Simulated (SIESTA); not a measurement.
**Short convergence ladders for CdSe (P6_3mc, 4 atoms in the cell)**

```
CELL_PARAMETERS angstrom
      2.14355    -3.71274     0.00000
      2.14355     3.71274     0.00000
      0.00000     0.00000     6.98897
ATOMIC_POSITIONS crystal
  Cd 0.66667 0.33333 0.50000
  Cd 0.33333 0.66667 0.00000
  Se 0.66667 0.33333 0.87600
  Se 0.33333 0.66667 0.37600
```

Base method: GGA PBEsol, numerical atomic orbitals TZP, PseudoDojo PBEsol standard norm-conserving potentials (rewritten from UPF to PSML) in SIESTA 5.4.2.

Base settings: XC.functional = GGA; XC.authors = PBEsol; potentials = PseudoDojo PBEsol standard; PAO.BasisSize = TZP; PAO.EnergyShift = 0.005 Ry; MeshCutoff = 400 Ry; kgrid.MonkhorstPack = 3 3 2; OccupationFunction = FD; ElectronicTemperature = 0.05 eV; MaxSCFIterations = 150.

Core times come from one kind of shared machine, to one figure; runs under 30 s give none. Relaxations with the same number of steps differ by up to a factor of two in time, so smaller differences in cost mean nothing.

**The force threshold of a relaxation**

On CdSe (P3m1, 4 atoms in the cell): one atom moved by 0.15 angstrom.

In this ladder: MD.TypeOfRun = CG; MD.Steps = 40.

The mesh stays at the base's, so the ladder's end is converged at best in this setting alone.

Only quantities that move along the ladder and can be compared are tabulated; the gap is left out on so coarse a mesh.

| MD.MaxForceTol | free energy less the last step's (meV/atom) | largest force left (eV/Å) | relaxation steps | core time / last (rough) |
|---|---|---|---|---|
| 0.2 eV/Ang | 1.64 | 0.1845 | 2 | 0.2 |
| 0.1 eV/Ang | 0.02 | 0.0256 | 6 | 0.3 |
| 0.05 eV/Ang | 0.02 | 0.0256 | 6 | 0.3 |
| 0.03 eV/Ang | 0.02 | 0.0256 | 6 | 0.3 |
| 0.02 eV/Ang | 0.01 | 0.0038 | 8 | 0.4 |
| 0.01 eV/Ang | 0.01 | 0.0038 | 8 | 0.2 |
| 0.005 eV/Ang | 0.01 | 0.0038 | 8 | 0.4 |
| 0.002 eV/Ang | 0.00 | 0.0015 | 21 | 0.6 |
| 0.001 eV/Ang | 0.00 | 0.0009 | 24 | 1 |

Coarsest MD.MaxForceTol that holds the largest force left within 0.02 eV/Å of the last step, with all finer ones: 0.02 eV/Ang, at about 0.4 of the last step's time; the step before is off by 0.025 eV/Å.

Coarsest MD.MaxForceTol that holds the free energy within 0.1 meV/atom of the last step, with all finer ones: 0.1 eV/Ang, at about 0.3 of the last step's time; the step before is off by 1.6 meV/atom.

**The size of the supercell around a displaced atom**

On CdSe (P6_3mc, 4 atoms in the cell), and larger cells.

Steps: 1 x 1 x 1 supercell, one Se atom moved by 0.02 angstrom along z; then the same in 2 x 1 x 1 and 2 x 2 x 1 supercells. The k-meshes are 3 x 3 x 2, 2 x 3 x 2 and 2 x 2 x 2. Halving 3 exactly isn't possible, so the larger cells are sampled more densely, and part of the small change along the ladder may come from the mesh rather than the size.

Only quantities that move along the ladder and can be compared are tabulated.

| atoms | largest change of a force by the displacement (eV/Å) |
|---|---|
| 4 | 0.1525 |
| 8 | 0.1564 |
| 16 | 0.1594 |

Smallest size that holds the largest change of a force by the displacement within 0.005 eV/Å: not settled: the last two steps still differ by 0.0030 eV/Å, over half the tolerance, so the ladder does not show it.

On the base run: the starting cell has typed, rounded lattice constants, without a prior relaxation at this level. Its lattice was rescaled by up to half a per cent. Values carry the incompleteness of an atom-centred basis.
